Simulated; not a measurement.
**PtSe2 (3×3) on WS2 (√13×√13), twisted by 193.9° (WS2 trigonal-prismatic (1H); PtSe2 octahedral (1T); layers strained to one cell)**

Calculation: PBE+D3(BJ) (plane waves to 420 eV, PAW). No spin–orbit coupling; with elements this heavy it can move edges by tenths of an eV. Its k-point mesh 3×3×1, Fermi–Dirac width 0.01 eV. A dipole correction is on.

- gap between facing atomic planes = 3.13 Å
- step of the vacuum level across the stack (top less bottom) = +0.04 eV
- in-plane strain of PtSe2 against the same sheet relaxed alone = +2.4 %
- interaction energy of the frozen layers = -25.0 meV/Å²
- interaction energy without the D3 term at this geometry = +5.7 meV/Å²
- PBE gap over the mesh and listed points off it = 1.01 eV
- valence and conduction edges under the vacuum level of the lower face = 5.35 and 4.34 eV
- valence and conduction offsets, upper less lower, from the shift of the potential inside the sheets = +0.01 and -0.59 eV
- pair of offsets from the separate layers' vacuum levels = -0.03 and -0.62 eV

```
CELL_PARAMETERS angstrom
     11.39123     0.00000     0.00000
     -5.69562     9.86509     0.00000
      0.00000     0.00000    26.96000
ATOMIC_POSITIONS crystal
  S  0.18049 0.05098 0.33380
  S  0.25808 0.36060 0.33466
  S  0.33333 0.66667 0.33538
  S  0.41008 0.97354 0.33509
  S  0.48793 0.28231 0.33518
  S  0.56346 0.58992 0.33509
  S  0.63940 0.89748 0.33466
  S  0.71769 0.20562 0.33518
  S  0.79438 0.51207 0.33518
  S  0.87049 0.81951 0.33380
  S  0.94902 0.12951 0.33380
  S  0.02646 0.43654 0.33509
  S  0.10252 0.74192 0.33466
  W  0.12888 0.17938 0.39208
  W  0.20566 0.48709 0.39371
  W  0.28144 0.79434 0.39371
  W  0.35877 0.10195 0.39315
  W  0.43636 0.41029 0.39361
  W  0.51291 0.71856 0.39371
  W  0.58971 0.02607 0.39361
  W  0.66667 0.33333 0.39396
  W  0.74318 0.64123 0.39315
  W  0.82062 0.94950 0.39208
  W  0.89805 0.25682 0.39315
  W  0.97393 0.56364 0.39361
  W  0.05050 0.87112 0.39208
  S  0.17761 0.04949 0.45034
  S  0.25615 0.35682 0.45151
  S  0.33333 0.66667 0.45249
  S  0.40938 0.97387 0.45207
  S  0.48616 0.28064 0.45214
  S  0.56449 0.59062 0.45207
  S  0.64318 0.89933 0.45151
  S  0.71936 0.20552 0.45214
  S  0.79448 0.51384 0.45214
  S  0.87188 0.82239 0.45034
  S  0.95051 0.12812 0.45034
  S  0.02613 0.43551 0.45207
  S  0.10067 0.74385 0.45151
  Se 0.88700 0.11077 0.56930
  Se 0.88813 0.44411 0.56885
  Se 0.88923 0.77624 0.56930
  Se 0.22376 0.11300 0.56930
  Se 0.22143 0.44521 0.56850
  Se 0.22378 0.77857 0.56850
  Se 0.55598 0.11187 0.56885
  Se 0.55589 0.44402 0.56885
  Se 0.55479 0.77622 0.56850
  Pt 0.11077 0.22264 0.61568
  Pt 0.11114 0.55597 0.61559
  Pt 0.11187 0.88923 0.61568
  Pt 0.44483 0.22258 0.61626
  Pt 0.44403 0.55517 0.61559
  Pt 0.44483 0.88886 0.61559
  Pt 0.77742 0.22225 0.61626
  Pt 0.77775 0.55517 0.61626
  Pt 0.77736 0.88813 0.61568
  Se 0.00000 0.00000 0.66290
  Se 0.00023 0.33425 0.66318
  Se 0.00058 0.66731 0.66319
  Se 0.33403 0.99977 0.66318
  Se 0.33269 0.33326 0.66319
  Se 0.33333 0.66667 0.66290
  Se 0.66674 0.99942 0.66319
  Se 0.66667 0.33333 0.66377
  Se 0.66575 0.66597 0.66318
```
